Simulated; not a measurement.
BaO2 (I4/mmm), the program with PBEsol, rigid bands: band gap 2.07 eV, N_c = 1.40e19 cm⁻³ and N_v = 3.50e20 cm⁻³ at 300 K, conductivity masses along x (a = (-1.89, 1.89, 3.38) Å; b = (1.89, -1.89, 3.38) Å; c = (1.89, 1.89, -3.38) Å) of 0.432 mₑ (electrons) and 5.36 mₑ (holes). Take k_BT = 0.02585 eV.

Task: A film of it is 8 nm thick, with its normal along the direction named. Estimate the confinement energies in an infinite well.

Result: ħ²π²/(2m t²) = 0.376 eV·nm²/(m/mₑ × t²) gives 13.6 meV for electrons and 1.10 meV for holes, so the gap would widen to about 2.08 eV. Finite barriers and nonparabolic bands lower this, and with several valleys or bands the heaviest mass along the normal sets the lowest level, not this average.

Task: What thermal injection velocity √(2k_BT/πm) limits a ballistic channel along the direction named?

Result: 8.19e6 cm/s for electrons and 2.32e6 cm/s for holes, a ratio of √(m_h/m_e) = 3.52, for dilute carriers.

Task: Find the intrinsic carrier density and the intrinsic Fermi level.

Result: n_i = √(N_c N_v) exp(−E_g/2k_BT) = 7.00e19 × exp(−40.04) = 2.9e2 cm⁻³. The level lies (k_BT/2) ln(N_v/N_c) = 42 meV from mid-gap (positive towards the conduction band). Each 0.1 eV added to the gap lowers n_i by a factor of 6.9.

Rigid, parabolic bands with the computed gap; masses take one relaxation time for all states. Spin-orbit coupling is left out; where it splits the top of the valence band, N_v and the p-type Seebeck coefficient come out somewhat high without it.

Formula and space group known from diffraction (Crystallography Open Database), not checked to be the room-temperature form: BaO2 (I4/mmm).
